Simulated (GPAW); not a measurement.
GPAW run on CdS (P6_3mc, 8 atoms in the cell): self-consistent single point

Method of the run: PBE, GPAW PAW datasets PBE (gpaw-data 1.0.1) (plane waves; GPAW).

Input as run:

```python
from ase import Atoms
from ase.units import GPa
from gpaw import GPAW

atoms = Atoms(['Cd', 'Cd', 'Cd', 'Cd', 'S', 'S', 'S', 'S'],
              cell=[[4.182172, 0.000000, 0.000000],
                    [-2.091086, 3.621867, 0.000000],
                    [0.000000, 0.000000, 13.691358]],
              positions=[[0.000000, 0.000000, 0.000000],
                         [0.000000, 0.000000, 6.845679],
                         [2.091088, 1.207288, 10.270983],
                         [-0.000002, 2.414579, 3.425304],
                         [0.000000, 0.000000, 11.119573],
                         [0.000000, 0.000000, 4.273894],
                         [2.091088, 1.207288, 7.712205],
                         [-0.000002, 2.414579, 0.866526]],
              pbc=True)

calc = GPAW(mode={'name': 'pw', 'ecut': 550},
            xc='PBE',
            kpts={'size': (6, 6, 2), 'gamma': True},
            occupations={'name': 'methfessel-paxton', 'width': 0.1, 'order': 0},
            nbands=-16,
            symmetry={'symmorphic': False, 'tolerance': 0.0005},
            maxiter=150,
            txt='-')

atoms.calc = calc

energy = atoms.get_potential_energy()
print('Energy (eV):', round(energy, 6))
forces = atoms.get_forces()
print('Forces (eV/Ang):')
print(forces.round(5))
stress = atoms.get_stress()
print('Stress (GPa, Voigt):', (stress / GPa).round(4))
```

Output, abridged:

```
Input parameters:
  kpts: {gamma: True,
         size: (6, 6, 2)}
  maxiter: 150
  mode: {ecut: 550,
         name: pw}
  nbands: -16
  occupations: {name: methfessel-paxton,
                order: 0,
                width: 0.1}
  symmetry: {symmorphic: False,
             tolerance: 0.0005}
  xc: PBE

species:
  Cd:
    name: Cadmium
    Z: 48.0
    valence: 12
    core: 36
    charge: 0.0
    file: Cd.PBE.gz

    # Using partial waves for Cd as LCAO basis

  S:
    name: Sulfur
    Z: 16.0
    valence: 6
    core: 10
    charge: 0.0
    file: S.PBE.gz

    # Using partial waves for S as LCAO basis

Reference energy: -652122.952936  # eV

Spin-paired calculation

Convergence criteria:
 Maximum [total energy] change in last 3 cyles: 0.0005 eV / valence electron
 Maximum integral of absolute [dens]ity change: 0.0001 electrons / valence electron
 Maximum integral of absolute [eigenst]ate change: 4e-08 eV^2 / valence electron
 Maximum number of scf [iter]ations: 150

Symmetries present (total): 12
Symmetries with fractional translations: 6
72 k-points: 6 x 6 x 2 Monkhorst-Pack grid + [1/12,1/12,1/4]
14 k-points in the irreducible part of the Brillouin zone
       k-points in crystal coordinates                weights
   0:     0.00000000    0.00000000    0.00000000          1/72
   1:     0.00000000    0.00000000    0.50000000          1/72
   2:     0.16666667    0.00000000    0.00000000          6/72
   [... 7 lines left out ...]
          ...
  13:     0.50000000    0.50000000    0.50000000          3/72

Wave functions: Plane wave expansion
  Cutoff energy: 550.000 eV
  Number of coefficients (min, max): 5980, 6100
  Pulay-stress correction: 0.000000 eV/Ang^3 (de/decut=0.000000)

Occupation numbers: Methfessel-Paxton:
  width: 0.1000  # eV
  order: 0

Eigensolver

Densities:
  Coarse grid: 24*24*80 grid
  Fine grid: 48*48*160 grid
  Total Charge: 0.000000

Density mixing:
  Method: separate
  Backend: pulay
  Linear mixing parameter: 0.05
  old densities: 5
  Damping of long wavelength oscillations: 50

Hamiltonian:
  XC and Coulomb potentials evaluated on a 48*48*160 grid
  External potential:
    NoExternalPotential

XC parameters: PBE with 2 nearest neighbor stencil

Number of atoms: 8
Number of atomic orbitals: 52
Number of bands in calculation: 52
Number of valence electrons: 72
Bands to converge: occupied

Density initialized from atomic densities
  52 bands from LCAO basis set

Atomic positions and initial magnetic moments

Positions:
   0 Cd     0.000000    0.000000    0.000000    ( 0.0000,  0.0000,  0.0000)
   1 Cd     0.000000    0.000000    6.845679    ( 0.0000,  0.0000,  0.0000)
   2 Cd     2.091088    1.207288   10.270983    ( 0.0000,  0.0000,  0.0000)
   3 Cd    -0.000002    2.414579    3.425304    ( 0.0000,  0.0000,  0.0000)
   4 S      0.000000    0.000000   11.119573    ( 0.0000,  0.0000,  0.0000)
   5 S      0.000000    0.000000    4.273894    ( 0.0000,  0.0000,  0.0000)
   6 S      2.091088    1.207288    7.712205    ( 0.0000,  0.0000,  0.0000)
   7 S     -0.000002    2.414579    0.866526    ( 0.0000,  0.0000,  0.0000)

Unit cell:
           periodic     x           y           z      points  spacing
  1. axis:    yes    4.182172    0.000000    0.000000    24     0.1509
  2. axis:    yes   -2.091086    3.621867    0.000000    24     0.1509
  3. axis:    yes    0.000000    0.000000   13.691358    80     0.1711

  Lengths:   4.182172   4.182172  13.691358
  Angles:   90.000000  90.000000 120.000001

Effective grid spacing dv^(1/3) = 0.1651

     iter     time        total  log10-change:
                         energy   eigst   dens
iter:   1 --:--:--   -27.424452
iter:   2 --:--:--   -26.988575   -1.80  -1.11
iter:   3 --:--:--   -25.408536   -1.27  -1.15
iter:   4 --:--:--   -25.400844   -3.31  -1.54
iter:   5 --:--:--   -25.518352   -2.42  -1.54
iter:   6 --:--:--   -25.383459   -2.73  -1.92
iter:   7 --:--:--   -25.382825   -4.18  -2.68
iter:   8 --:--:--   -25.376942c  -3.48  -2.74
iter:   9 --:--:--   -25.377040c  -4.95  -3.15
iter:  10 --:--:--   -25.376825c  -4.94  -3.20
iter:  11 --:--:--   -25.376951c  -5.65  -3.51
iter:  12 --:--:--   -25.376860c  -6.18  -3.58
iter:  13 --:--:--   -25.376795c  -5.66  -3.68
iter:  14 --:--:--   -25.376797c  -7.41c -3.79
iter:  15 --:--:--   -25.376788c  -6.35  -3.82
iter:  16 --:--:--   -25.376790c  -6.66  -4.08c
iter:  17 --:--:--   -25.376788c  -8.02c -4.14c

Converged after 17 iterations.

Dipole moment: (-0.000000, 0.000000, -5.655573) |e|*Ang

Energy contributions relative to reference atoms: (reference = -652122.952936)

Kinetic:        +66.298458
Potential:      -60.962163
External:        +0.000000
XC:             -31.266147
Entropy (-ST):   -0.000000
Local:           +0.553065
SIC:             +0.000000
--------------------------
Free energy:    -25.376788
Extrapolated:   -25.376788

Showing only first 2 kpts
 Kpt  Band  Eigenvalues  Occupancy
  0    34      3.14103    2.00000
  0    35      3.14104    2.00000
  0    36      4.20087    0.00000
  0    37      5.77475    0.00000

  1    34      3.03023    2.00000
  1    35      3.03023    2.00000
  1    36      5.05832    0.00000
  1    37      5.05832    0.00000

Fermi level: 3.60969

Gap: 1.060 eV
Transition (v -> c):
  (s=0, k=0, n=35, [0.00, 0.00, 0.00]) -> (s=0, k=0, n=36, [0.00, 0.00, 0.00])
No difference between direct/indirect transitions
Energy (eV): -25.376788

Forces in eV/Ang:
  0 Cd    0.00000   -0.00000    0.00677
  1 Cd    0.00000    0.00000    0.00677
  2 Cd    0.00000   -0.00000    0.00208
  3 Cd    0.00000    0.00000    0.00208
  4 S    -0.00000    0.00000    0.06960
  5 S    -0.00000   -0.00000    0.06960
  6 S     0.00000   -0.00000   -0.07901
  7 S    -0.00000    0.00000   -0.07901

Stress tensor:
     0.000032     0.000000     0.000000
     0.000000     0.000032     0.000000
     0.000000     0.000000     0.001159
Stress (GPa, Voigt): [0.0051 0.0051 0.1857 0.     0.     0.    ]
```

The run converged in 17 iterations. GPAW prints stress with tension positive.

The starting cell was generated: these elements placed on a structure prototype, without a prior relaxation; it need not be a known phase or ordering of this composition. Its lattice was rescaled by a random factor within 2.5 % of one. The log's line on a gap gives a spacing of levels on this mesh, which the program prints for metals too.

Cost on one core of a shared machine: roughly 2 min.
